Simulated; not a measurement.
The band gap in a series of structures.

Cell A: BN (P6₃/mmc), 4 atoms in the cell, k-point mesh 18×18×6 on the run's own vectors.
```xyz
4
Lattice="2.5064 0.0000 0.0000 -1.2532 2.1706 0.0000 0.0000 0.0000 6.6170" Properties=species:S:1:pos:R:3 pbc="T T T"
B      0.0000     1.4471     1.6543
B      1.2532     0.7235     4.9628
N      0.0000     1.4471     4.9628
N      1.2532     0.7235     1.6543
```

Cell B: BN (Pm-3n), 12 atoms in the cell; this is a structure built by hand that this text hasn't matched to a measured one, k-point mesh 8×8×8 on the run's own vectors.
```
BN
1.0
    4.42052     0.00000     0.00000
    0.00000     4.42052     0.00000
    0.00000     0.00000     4.42052
B N
6 6
Cartesian
  1.10513   0.00000   2.21026
  3.31539   0.00000   2.21026
  2.21026   1.10513   0.00000
  2.21026   3.31539   0.00000
  0.00000   2.21026   1.10513
  0.00000   2.21026   3.31539
  1.10513   2.21026   0.00000
  3.31539   2.21026   0.00000
  0.00000   1.10513   2.21026
  0.00000   3.31539   2.21026
  2.21026   0.00000   1.10513
  2.21026   0.00000   3.31539
```

All numbers come from an electronic-structure code, plane waves with PAW, the program's default PAW set, cutoff 420 eV, 500 eV for r2SCAN. The structures are at rest with PBE+D3(BJ); other levels are single points on them. HSE06 runs on coarser k-point meshes, its gaps mended by the PBE difference between the two meshes. Neutral cells; Fermi-Dirac smearing of at most 0.05 eV in the solids, energies taken to zero width. The lattices are those relaxed with PBE+D3(BJ), so at other levels the solids can be strained, which adds to the spread. The structures are the rest points that the relaxations reached, not proven lowest. A dispersion term ran beside these levels; it doesn't touch the electrons. Gaps are highest filled to lowest empty Kohn-Sham level on the run's k-point mesh, states of defects and surfaces included; edges off the mesh make the true gap smaller, and under 0.08 eV counts as none.

Task: Predict the band gap (eV) of each cell with HSE06.

Result: 
```json
[
 {"system": "A", "HSE06": "5.57"},
 {"system": "B", "HSE06": "5.90"}
]
```

With HSE06 the value of B exceeds that of A by 0.33 eV.

Task: Does the picture change with the functional?

Result: 
| cell | PBE | r2SCAN |
|---|---|---|
| A | 4.23 (indirect) | 4.78 (indirect) |
| B | 4.59 (indirect) | 4.78 (indirect) |

With PBE the value of B exceeds that of A by 0.36 eV. With r2SCAN the value differs by no more than 0 eV between the cells.
